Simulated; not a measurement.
The parent structure is BeTe in the zinc blende structure (space group F-43m, No. 216).

```
CELL_PARAMETERS angstrom
      0.00000     2.80217     2.80217
      2.80217     0.00000     2.80217
      2.80217     2.80217     0.00000
ATOMIC_POSITIONS crystal
  Be 0.00000 0.00000 0.00000
  Te 0.25000 0.25000 0.25000
```

Cartesian axes are those of the cell as printed.

The values are results of PBEsol (plane waves to 420 eV, PAW, scalar-relativistic without spin-orbit coupling), not measurements.

Base values:

| Quantity | Value |
|---|---|
| Pressure | 0.01 GPa |
| Valence-band top at Γ | 0.00, 0.00, 0.00 eV |
| Band gap | 1.84 eV |

The change: uniaxial strain ε_zz = +3.00 %, all other strain components held at zero, atoms relaxed at fixed cell.

Q: How does this affect the pressure, energy relative to the base, valence-band top at Γ and band gap?

A: The pressure (mean of the normal stresses, compression positive) shrinks by 1.69 GPa, from 0.01 GPa to -1.68 GPa; the energy grows by 6.0 meV/atom; the valence-band top at Γ (three highest levels, from the VBM) changes from 0.00, 0.00, 0.00 eV to 0.00, 0.00, -0.16 eV; the band gap drops by 0.05 eV, from 1.84 eV to 1.79 eV.

With Te present, leaving out spin-orbit coupling can change the band edges. No phonon test of stability was made.

The program is a first-principles code.
